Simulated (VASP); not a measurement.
**NaF: stress against strain**

NaF (rock salt, Fm-3m, 12.913 Å³/atom and stress up to 0.03 GPa in the relaxed cell, cube axes along x, y and z) under a strain ε along a cube axis (axis z), the other axes held. PBE in VASP (plane waves, PAW), 600 eV, 12×12×12 Γ-centred mesh, Gaussian smearing 0.05 eV; ions are relaxed, or left where forces stay under 0.02 eV/Å, within the symmetry of each cell. Stress is positive for a compressed cell.

Here s stands for strain and y for stress zz.

```
strain (%)  stress zz (GPa)
----------  ---------------
-1.50                  1.60
-1.00                  1.05
-0.50                  0.52
0.00                   0.03
0.50                  -0.42
1.00                  -0.85
1.50                  -1.24
3.00                      ?
```

The 7 complete rows are fitted with a straight line, y against s. Means: s 0, y 0.099. About the means, the sum of products is -6.6300 and the sum of squares of s is 7.0000; the slope is their ratio. Least squares gives y = 0.099 - 0.9471·s. Residuals (row less fit): 0.080, 0.004, -0.053, -0.069, -0.045, -0.002, 0.082; standard error 0.067 (degrees of freedom: 5). The slope gives the elastic constant C11 = 95 ± 3 GPa (± standard error of the fit, which holds the terms cut off).

Question: What does the fit predict for y at s = 3.00, and how far is the calculated value from it?

Answer: y = 0.099 - 0.9471 × 3.0 = -2.742 GPa. The calculation gives -2.28 GPa, 0.462 GPa above the prediction (11.9 % of the range of y in the table). The row lies outside the fitted rows, so this is an extrapolation. From the scatter of the fitted rows alone, a prediction at this place has a standard error of 0.105 GPa, so the miss is 4.4 times that.

A polynomial of degree 2 through the 12 other runs of the series gives -2.24 there, so most of the miss is curvature that the fit leaves out. Rows are the converged runs of the series near zero and its far end, less any whose ions stayed unrelaxed beside relaxed ones; series whose fitted rows scatter by over a few per cent of the range, as at a crossing or softening among them, aren't shown in this form. Most that stay on the fit to the last digits aren't either.
